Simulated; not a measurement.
## Response to strain in SnO2

The parent structure is SnO₂ in the rutile structure (space group P4_2/mnm, No. 136; a = 4.828 Å, c = 3.238 Å). Axes: x, y, z lie along a, b, c of the conventional cell.

Strains are applied to the cell and any free atomic positions relax; under biaxial strain the out-of-plane vector relaxes too; under stress the whole cell relaxes.

Level of theory: PBE (PAW, without spin-orbit coupling), earlier PAW set.

Candidates:
(a) uniaxial strain ε_xx = +1.63 %
(b) biaxial strain −4.06 %, plane normal [001], relaxed out of plane
(c) isotropic strain +0.67 %
(d) uniaxial stress, 1 GPa compression along x
(e) strain tensor (xx, yy, zz, yz, xz, xy) = (+1.48, −1.12, −2.20, −0.71, +1.31, −1.01) %

Base values:

```
Item        Value
--------  -------
Band gap  0.68 eV
```

### Question
Order them by band gap, highest first.

### Answer
(b) biaxial strain −4.06 %, plane normal [001], relaxed out of plane (1.05 eV), (e) strain tensor (xx, yy, zz, yz, xz, xy) = (+1.48, −1.12, −2.20, −0.71, +1.31, −1.01) % (0.96 eV), (d) uniaxial stress, 1 GPa compression along x (0.70 eV), (a) uniaxial strain ε_xx = +1.63 % (0.56 eV), (c) isotropic strain +0.67 % (0.48 eV)

Beyond what the load breaks, stability against distortions was not tested. The base started in Pnnm and relaxed to P4_2/mnm at this level.
